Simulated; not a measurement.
Terminations of the (100) surface of rock-salt TiC, measured from the surface 'clean 1x1'. Atoms come from or go to: Al: fcc Al, C: graphite, Cu: fcc Cu, F: ½ F2(g), Hf: hcp Hf, Mo: bcc Mo, N: ½ N2(g), Nb: bcc Nb, S: ⅛ S8(g), Ti: hcp Ti, W: bcc W. ΔE is the energy of forming the row's surface from that one (negative: more stable at these reservoirs); the vacuum level's shift is aligned on the shared bottom. No zero-point or thermal terms. These are constructed structures in small cells; real faces may alloy, dewet or reconstruct in larger ones, and not all known structures of the face are among them. Slabs of about 13 Å, Fermi-Dirac smearing of 0.1 eV. Bottom of the slabs: a bare face, its two planes held. Relaxed from the named starts with such symmetry as they have, on meshes of like density; energies extrapolated to zero smearing; spin only where a row says so; no spin-orbit coupling, no U. Brackets mark spin-polarised runs, whose order is one that fits the cell. A dash marks a value that is undefined for that row (no clear gap, or no work function of a gapped slab) or was not read reliably on its mesh.

Calculation: PBE (plane waves to 420 eV, PAW).

| surface | atoms added per 1x1 | ΔE per 1x1 (eV) | shift of the vacuum level (eV) | work function (eV) |
|---|---|---|---|---|
| F on all C sites of the second plane | -1 C, +1 F | -0.86 | -0.92 | 3.55 |
| Nb on all Ti sites of the top plane | +1 Nb, -1 Ti | 0.20 | -0.95 | 3.58 |
| a layer of Cu, one atom over each Ti | +1 Cu | 1.81 | 0.22 | 4.74 |
| W on all Ti sites of the top plane | -1 Ti, +1 W | ___ | -0.55 | 3.97 |
| a layer of Ti, one atom over each C | +1 Ti | 0.25 | -1.04 | 3.53 |
| S on half the C sites of the top plane, c(2x2) (1 S–Ti bonds broke) | -0.5 C, +0.5 S | -1.05 | -0.39 | 4.12 |
| N on half the C sites of the top plane, c(2x2) | -0.5 C, +0.5 N | ___ | -0.72 | 3.79 |
| all C sites of the top plane empty | -1 C | 1.91 | -1.03 | 3.53 |
| Hf on all Ti sites of the second plane | +1 Hf, -1 Ti | ___ | 0.04 | 4.55 |
| Mo on all Ti sites of the second plane | +1 Mo, -1 Ti | 1.63 | -0.36 | 4.08 |
| a layer of Mo, one atom over each C | +1 Mo | 1.19 | -0.62 | 3.94 |
| Al on all Ti sites of the top plane | +1 Al, -1 Ti | ___ | 0.61 | 5.05 |

Q: Complete the blanks.

A: 
- W on all Ti sites of the top plane, ΔE per 1x1 (eV): 1.34
- N on half the C sites of the top plane, c(2x2), ΔE per 1x1 (eV): -1.17
- Hf on all Ti sites of the second plane, ΔE per 1x1 (eV): 0.42
- Al on all Ti sites of the top plane, ΔE per 1x1 (eV): 2.81
